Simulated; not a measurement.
Si on the 1x1 (111) surface of fcc Ni, ferromagnetic, one in a 2x2 cell, energies for each (21.5 Å²). Energies are against bulk silicon, per atom (not a free Si atom), without zero-point or thermal terms; each row is named by its start.

These are PBE (plane waves to 420 eV, PAW) values and carry that method's errors.

Model: 17-atom slab, 6.0 Å thick at the start under the adsorbate (thin: gaps and levels are the slab's own), 7x7x1 mesh, Fermi-Dirac 0.1 eV, dipole correction, 8 atoms held, the rest relaxed; each run with such symmetry as its start has; spin-polarised, no spin-orbit, no U, no dispersion correction.

A negative adsorption energy means that the adsorbate is more stable on the surface than in its reference. Starts that drift may end in the same place. Heights count from the host atoms within 0.3 Å of the top one.

| starting site | E_ads (eV) | height (Å) | nearest host atom (Å) | bonded to | Δ work function (eV) | lateral drift (Å) | moment (μB) |
|---|---|---|---|---|---|---|---|
| top Ni | 0.30 | 1.71 | Ni 2.06 | Ni | -0.30 | 0.0 | 9.3 |
| hollow Ni-Ni-Ni over Ni at depth 2.0 Å | -0.56 | 1.66 | Ni 2.22 | 3 Ni | -0.27 | 0.0 | 8.7 |
| hollow Ni-Ni-Ni over Ni at depth 4.0 Å | -0.55 | 1.66 | Ni 2.22 | 3 Ni | -0.26 | 0.0 | 8.8 |
| bridge Ni-Ni (span 2.5 Å) | -0.55 | 1.66 | Ni 2.22 | 3 Ni | -0.26 | 0.7 | 8.8 |
